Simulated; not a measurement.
A geometry from early in the relaxation of the (001) surface of zinc-blende InP, (2x2) P dimers with one H each (bottom of the slab: anion dimers, one H a dimer).

```
CELL_PARAMETERS angstrom
      8.42871     0.00000     0.00000
      0.00000     8.42871     0.00000
      0.00000     0.00000    30.50000
ATOMIC_POSITIONS crystal
  P  0.00000 0.11671 0.31208
  P  0.00000 0.38329 0.31208
  P  0.50000 0.11671 0.31208
  P  0.50000 0.38329 0.31208
  In 0.25000 0.00000 0.35403
  In 0.25000 0.50000 0.35403
  In 0.75000 0.00000 0.35403
  In 0.75000 0.50000 0.35403
  P  0.25000 0.25000 0.40288
  P  0.25000 0.75000 0.40288
  P  0.75000 0.25000 0.40288
  P  0.75000 0.75000 0.40288
  In 0.00000 0.25000 0.45173
  In 0.00000 0.75000 0.45173
  In 0.50000 0.25000 0.45173
  In 0.50000 0.75000 0.45173
  P  0.00000 0.00000 0.50059
  P  0.00000 0.50000 0.50059
  P  0.50000 0.00000 0.50059
  P  0.50000 0.50000 0.50059
  In 0.25000 0.00000 0.54944
  In 0.25000 0.50000 0.54944
  In 0.75000 0.00000 0.54944
  In 0.75000 0.50000 0.54944
  P  0.25000 0.25000 0.59829
  P  0.25000 0.75000 0.59829
  P  0.75000 0.25000 0.59829
  P  0.75000 0.75000 0.59829
  In 0.00000 0.25000 0.64714
  In 0.00000 0.75000 0.64714
  In 0.50000 0.25000 0.64714
  In 0.50000 0.75000 0.64714
  P  0.11671 0.00000 0.68792
  P  0.11671 0.50000 0.69578
  P  0.38329 0.00000 0.69578
  P  0.38329 0.50000 0.68792
  H  0.00000 0.05691 0.26770
  H  0.50000 0.05691 0.26770
  H  0.05691 0.00000 0.73230
  H  0.44309 0.50000 0.73230
```

Model: 40-atom slab, 14.2 Å thick at the start with caps and adatoms, 3x3x1 mesh, Fermi-Dirac 0.025 eV, dipole correction, one frame; no symmetry held; no spin, no spin-orbit, no U.

Problem. Which of the free atoms feel forces over three tenths of the largest in PBE run with an electronic-structure code, and what are they? Held atoms (counted from 1): 9, 10, 11, 12, 13, 14, 15, 16.

Solution. 

| atom | Fx (eV/Å) | Fy | Fz |
|---|---|---|---|
| In29 | 1.10 | 0.71 | 0.29 |
| In30 | 1.10 | -0.71 | 0.24 |
| In31 | -1.10 | -0.70 | 0.29 |
| In32 | -1.09 | 0.69 | 0.24 |
| In6 | 0.00 | -1.28 | -0.13 |
| In8 | 0.00 | -1.28 | -0.07 |
| P25 | 0.00 | 0.00 | -0.99 |
| P2 | 0.02 | 0.37 | -0.87 |
| P4 | -0.02 | 0.37 | -0.87 |
| P26 | 0.00 | 0.00 | -0.90 |
| In5 | 0.00 | 0.78 | -0.01 |
| In7 | 0.00 | 0.78 | 0.04 |
| P28 | 0.00 | 0.00 | 0.75 |
| P27 | 0.00 | 0.00 | 0.64 |
| H37 | 0.01 | 0.47 | 0.23 |
| H38 | -0.01 | 0.47 | 0.23 |
| P34 | -0.49 | -0.02 | 0.04 |
| P35 | 0.50 | 0.02 | 0.04 |
| P1 | 0.00 | -0.10 | 0.43 |
| P3 | 0.00 | -0.11 | 0.43 |
| H39 | 0.33 | 0.01 | -0.29 |
| H40 | -0.33 | -0.01 | -0.29 |
